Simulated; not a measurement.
The parent structure is CrCuO₂ (space group R-3m, No. 166; ferromagnetic).

```xyz
4
Lattice="1.5064 0.8697 5.7039 -1.5064 0.8697 5.7039 0.0000 -1.7394 5.7039" Properties=species:S:1:pos:R:3 pbc="T T T"
Cu     0.0000     0.0000     0.0000
Cr     0.0000     0.0000     8.5559
O      0.0000     0.0000     1.8556
O      0.0000     0.0000    15.2562
```

Cartesian axes are those of the cell as printed.

Calculations: PBE (PAW, spin-orbit coupling left out).

Strains are applied to the cell and any free atomic positions relax; under stress the whole cell relaxes.

One change was made to it. Results:

```json
[
 {"quantity": "shortest interatomic distance", "base": "1.856 Å", "after": "1.841 Å"},
 {"quantity": "energy relative to the base (free energy F)", "base": "0 meV/atom", "after": "+2.9 meV/atom"},
 {"quantity": "smallest direct gap", "base": "1.29 eV", "after": "1.33 eV"}
]
```

Q: Name the change that was made.
(A) uniaxial stress, 0.5 GPa tension along x
(B) strain tensor (xx, yy, zz, yz, xz, xy) = (+1.06, −0.82, −1.00, −0.02, −0.37, +0.69) %
(C) strain tensor (xx, yy, zz, yz, xz, xy) = (−2.03, −2.56, +0.11, −2.16, −0.24, −1.25) %

A: B, strain tensor (xx, yy, zz, yz, xz, xy) = (+1.06, −0.82, −1.00, −0.02, −0.37, +0.69) %. For comparison, the energy relative to the base in the other runs: strain tensor (xx, yy, zz, yz, xz, xy) = (−2.03, −2.56, +0.11, −2.16, −0.24, −1.25) % gives +15 meV/atom; uniaxial stress, 0.5 GPa tension along x gives 0.0 meV/atom.

Beyond what the load breaks, stability against distortions was not tested. No Hubbard U is applied and the magnetic state is the run's own (CrCuO2 ferromagnetic); other magnetic orders, which need larger cells, were not tried and can change the gap. A gap here joins edges of opposite spin (a spin-flip gap).
